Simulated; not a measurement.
Starting structure for the (100) surface of germanium, 1 pair of surface atoms bonded, P on one of 2 atoms under the surface, H on every dangling bond (bottom of the slab: built like the top, H on every dangling bond, free).

```xyz
24
Lattice="8.1459 0.0000 0.0000 0.0000 4.0729 0.0000 0.0000 0.0000 32.0000" Properties=species:S:1:pos:R:3 pbc="T T T"
Ge     2.8249     0.0000     9.5200
Ge     5.3209     0.0000     9.5200
Ge     2.0365     2.0365    10.9600
Ge     6.1094     2.0365    10.9600
Ge     4.0729     2.0365    12.4000
Ge     0.0000     2.0365    12.4000
Ge     4.0729     0.0000    13.8400
Ge     0.0000     0.0000    13.8400
Ge     6.1094     0.0000    15.2800
Ge     2.0365     0.0000    15.2800
Ge     6.1094     2.0365    16.7200
Ge     2.0365     2.0365    16.7200
Ge     0.0000     2.0365    18.1600
Ge     4.0729     2.0365    18.1600
Ge     0.0000     0.0000    19.6000
Ge     4.0729     0.0000    19.6000
P      2.0365     0.0000    21.0400
Ge     6.1094     0.0000    21.0400
Ge     2.8249     2.0365    22.4800
Ge     5.3209     2.0365    22.4800
H      2.3913     0.0000     8.0111
H      5.7546     0.0000     8.0111
H      2.3913     2.0365    23.9889
H      5.7546     2.0365    23.9889
```

Method: PBE (plane waves to 420 eV, PAW).

Slab: 24 atoms, 16.0 Å thick at the start with caps and adatoms; k 4x7x1, smearing 0.025 eV, dipole-corrected; 4 atoms held, the rest relaxed; symmetry of the start imposed; spin-polarised, no spin-orbit, no U. Held atoms (counted from 1): 9, 10, 11, 12.

Problem. Which atoms move most when this structure relaxes, how far, and what energy is gained?

Solution. the energy falls by 0.93 eV; like top atoms buckled by 0.5 Å. It is one candidate, not shown to be the stable structure of the face. Moves over a fifth of the largest (Å, atoms counted from 1):

| atom | Δx | Δy | Δz |
|---|---|---|---|
| H23 | -0.46 | 0.00 | -0.57 |
| Ge19 | -0.06 | 0.00 | -0.38 |
| H21 | -0.11 | 0.00 | 0.20 |
| H22 | 0.11 | 0.00 | 0.21 |
| P17 | 0.18 | 0.00 | -0.13 |
| H24 | -0.15 | 0.00 | -0.11 |
| Ge1 | -0.02 | 0.00 | 0.16 |
| Ge2 | 0.02 | 0.00 | 0.16 |

Path of the relaxation:

```csv
step,E − E_final (eV),largest force component (eV/Å)
1,0.926,1.273
2,0.144,0.474
3,0.035,0.166
4,0.008,0.149
5,0.002,0.070
6,0.000,0.024
7,0.000,0.024
```
